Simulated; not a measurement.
Consider PbF2 in the fluorite structure (space group Fm-3m, No. 225; a = 5.8986 Å). Axes: x, y, z lie along the cube axes.

It is then changed as follows: biaxial strain +2.65 %, plane normal [111], relaxed out of plane (Cartesian); in-plane vectors clamped, the third vector and the atoms free.

Levels (PAW): PBEsol (420 eV, no spin-orbit coupling); PBEsol+SOC (420 eV, noncollinear with spin-orbit coupling).

The geometry is relaxed with PBEsol.

| Property | Result |
|---|---|
| PBEsol pressure | -1.59 GPa |
| PBEsol electron mass | 2.7 mₑ along k, 0.49 mₑ across (at F) |
| PBEsol band gap | 4.30 eV |

With PBEsol+SOC at the same geometry, the pressure drops by 0.11 GPa (-1.59 GPa → -1.70 GPa); the electron mass becomes 2.8 mₑ along k, 0.55 mₑ across (at F) (PBEsol: 2.7 mₑ along k, 0.49 mₑ across (at F)); the band gap shrinks by 0.37 eV, from 4.30 eV to 3.93 eV.

Single points use the geometry relaxed with PBEsol. The spin-orbit shifts are approximate. Spin-orbit coupling, missing from the scalar runs, can matter with Pb. Effective masses come from finite differences of ±0.01 Å⁻¹. Along k means along the line from Γ to the band edge. Whether these cells are dynamically stable was not tested.
